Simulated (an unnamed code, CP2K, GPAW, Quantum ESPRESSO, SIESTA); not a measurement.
**Code comparison for Mg3Zn (Pm-3m, 4 atoms in the cell)**

Self-consistent single point.

```yaml
crystal:
  lattice:
    - [4.27552, 0.00000, 0.00000]
    - [0.00000, 4.27552, 0.00000]
    - [0.00000, 0.00000, 4.27552]
  atoms:
    - { symbol: Mg, position: [0.50000, 0.50000, 0.00000] }
    - { symbol: Mg, position: [0.00000, 0.50000, 0.50000] }
    - { symbol: Mg, position: [0.50000, 0.00000, 0.50000] }
    - { symbol: Zn, position: [0.00000, 0.00000, 0.00000] }
```

Shared settings, as the unnamed code writes them: kpoints.mp_grid.grid = 6 6 6; scf.occupations.method = fermi_dirac; scf.occupations.width = 0.05 eV. Potentials and cutoffs stand in the table.

```csv
code,model,pressure (GPa),cutoff
CP2K,"PBEsol, GPW, DZVP-MOLOPT-SR-GTH basis, GTH-PBE potentials (GTH_POTENTIALS)",2.21,grid 1000 Ry
GPAW,"PBEsol, GPAW PAW datasets PBEsol (made by gpaw-setup)",0.51,850 eV
Quantum ESPRESSO,"PBEsol, SSSP 1.1.2 efficiency (PBE) pseudopotentials",0.32,50 Ry
SIESTA,"GGA PBEsol, numerical atomic orbitals DZP, PseudoDojo PBEsol standard norm-conserving potentials (rewritten from UPF to PSML)",1.64,grid 400 Ry
unnamed code,"PBEsol, PAW files made with PBE",0.49,420 eV
```

The spread over the programs that give each value: pressure within 1.89 GPa.

CP2K and SIESTA use small atom-centred bases, whose incompleteness enters pressures, forces and empty levels differently from a plane-wave cutoff. The unnamed code's pressure is given at a fixed set of plane waves, as the other plane-wave codes print theirs. In the pressure, CP2K (by 1.72) and SIESTA (by 1.15) lie more than 1 GPa from the median of the plane-wave programs.

The starting cell comes from a database of computed structures (which also holds hypothetical and non-ambient phases and stackings), without a prior relaxation at this level.

Left out of this page: ABINIT (with a known weakness of the program); Elk (not drawn, or without a comparable value).

Keys are those of the unnamed code.
